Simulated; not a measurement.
Start of a relaxation of a free triangular strip chain of Cs atoms:

```xyz
2
Lattice="15.5000 0.0000 0.0000 0.0000 11.0000 0.0000 0.0000 0.0000 5.2920" Properties=species:S:1:pos:R:3 pbc="T T T"
Cs     5.5450     5.5000     0.0000
Cs     9.9550     5.5000     2.6460
```

All values below come from PBE (plane waves to 420 eV, PAW). Mesh 1×1×58. No spin polarisation, so a magnetic state wasn't tested. It repeats along c; a and b span vacuum. A hypothetical model. Fermi–Dirac width 0.02 eV. Atoms and the period are free.

**Question.** What does it relax into, and how much energy is released?

**Answer.** The free energy falls by 0.009 eV a period.

```xyz
2
Lattice="15.5000 0.0000 0.0000 0.0000 11.0000 0.0000 0.0000 0.0000 5.1265" Properties=species:S:1:pos:R:3 pbc="T T T"
Cs     5.3730     5.5000     0.0000
Cs    10.1270     5.5000     2.5632
```
